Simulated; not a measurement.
The starting structures come from a database of crystals and need not be the phases stable at ambient conditions.

 Where the default PAW files enter, the runs use the earlier of the program's two default sets.

By PBEsol, the system below comes out a metal.

A figure of merit of an interconnect metal is its ballistic conductance per area.

Data:

```
CELL_PARAMETERS angstrom
      2.76860     0.00000     0.00000
      0.00000    12.34934     0.00000
      1.38430     0.00000     2.44661
ATOMIC_POSITIONS crystal
  Al 0.66667 0.75000 0.66667
  Al 0.33333 0.25000 0.33333
  Cr 0.33333 0.58506 0.33333
  Cr 0.66667 0.41494 0.66667
  Cr 0.66667 0.08506 0.66667
  Cr 0.33333 0.91494 0.33333
  C  0.00000 0.50000 0.00000
  C  0.00000 0.00000 0.00000
```

Space group of this cell: Cmcm. The cell is strained (lengths across the current scaled by 0.98, ions clamped); by PBEsol its mean pressure is 7.4 GPa.

The current flows along the normal of the first two printed cell vectors. The run is non-magnetic (no spin polarisation, so no moments on Cr) and without spin-orbit coupling; the value is a mean over 0.1 eV about the Fermi level.

Q: Give the ballistic conductance per area that PBEsol yields.

A: 0.91 × 10¹⁵ S/m² for both spins.
